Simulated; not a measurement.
A structure of Al 3C slid on a slip plane off equilibrium:

```
CELL_PARAMETERS angstrom
      2.85810     0.00000     0.00000
     -1.42905     2.47518     0.00000
      0.00000     0.33002    21.00264
ATOMIC_POSITIONS crystal
  Al 0.00000 0.00000 0.00000
  Al 0.32593 0.65185 0.11111
  Al 0.65185 0.30371 0.22222
  Al 0.97778 0.95556 0.33333
  Al 0.30370 0.60741 0.44444
  Al 0.62963 0.25926 0.55556
  Al 0.95556 0.91111 0.66667
  Al 0.28148 0.56296 0.77778
  Al 0.60741 0.21482 0.88889
```

The numbers are results of PBE (plane waves to 420 eV, PAW), not measurements. No spin–orbit coupling. Its k-point mesh 21×21×3, Fermi–Dirac width 0.05 eV.

Q: What forces act on the atoms (eV/Å, in the order given)?

A: 
```csv
atom,Fx,Fy,Fz
Al1,0.000,-0.108,0.080
Al2,0.000,-0.017,0.002
Al3,0.000,0.006,-0.001
Al4,0.000,0.000,0.000
Al5,0.000,0.000,0.000
Al6,0.000,0.000,0.000
Al7,0.000,-0.006,0.001
Al8,0.000,0.017,-0.002
Al9,0.000,0.108,-0.080
```
